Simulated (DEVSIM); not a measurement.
Device: TiN/SiO2/p-GaAs capacitor, at 400 K.

Layer 1 from the left is SiO2, thickness (nm) 2.70. Layer 2 from the left is GaAs, thickness (nm) 660, Na (cm⁻³) 9.5e17.

Metal gate on the left, work function 4.7 eV. Fixed charge at the semiconductor interface 0 cm⁻² (in units of +e); interface traps 1e10 cm⁻² eV⁻¹, uniform in energy, neutral level at 0.7 of the gap above the valence band.

This is a model device: material constants are rounded textbook-type values typed into the input, and sizes, dopings and lifetimes were drawn at random. Values at 300 K; Nc and Nv go as T^1.5, mobilities as T to minus their exponent, the gap by Varshni's rule with the affinity fixed.

SiO2: gap (eV) 9, affinity (eV) 0.9, permittivity 3.9. GaAs: gap (eV) 1.424, affinity (eV) 4.07, permittivity 12.9, Nc (cm⁻³) 4.7e17, Nv (cm⁻³) 9e18, Varshni α (eV/K) 0.000541, Varshni β (K) 204.

Simulated with DEVSIM: 1D Poisson equation in equilibrium, Boltzmann statistics, complete ionisation; no quantum confinement or tunnelling. Metal contacts follow the ideal Schottky-Mott rule: no Fermi-level pinning, no interface dipoles.

Q: What does the simulation give for the minimum of the low-frequency capacitance, the flat-band voltage?

A: minimum of the low-frequency capacitance 0.234 μF/cm²; flat-band voltage -0.66 V.
